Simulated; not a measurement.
Start from an 8-atom supercell of CdTe in the zinc blende structure (space group F-43m, No. 216; a = 6.5576 Å) at its relaxed geometry.

Method: r2SCAN, PAW, cutoff 500 eV, no spin-orbit coupling.

For the base:

Pressure: 0.0 GPa

One thing is altered: a neutral Te on a Cd site (antisite), atoms relaxed at fixed cell, starting from a slightly rattled geometry.

Tabulated Pauling electronegativity and covalent radius: Cd 1.69, 1.44 Å; Te 2.10, 1.38 Å.

Q: Predict the new pressure.

A: The pressure goes from zero to 1.1 GPa.

Q: Estimate the effect on the shift of the substituted atom off its lattice site.

A: The shift of the substituted atom off its lattice site comes out as 1.02 Å.

Q: What does the calculation give for the largest displacement of a host atom from its site in the perfect cell after the change?

A: The largest displacement of a host atom from its site in the perfect cell is 0.39 Å.

The cell is small, so the values are those of an ordered compound at a high defect concentration; dilute-limit values will differ. Seeded moments were not kept for Te on a Cd site (antisite). The defect cell is spin-polarised and ends with 0.0 μB.
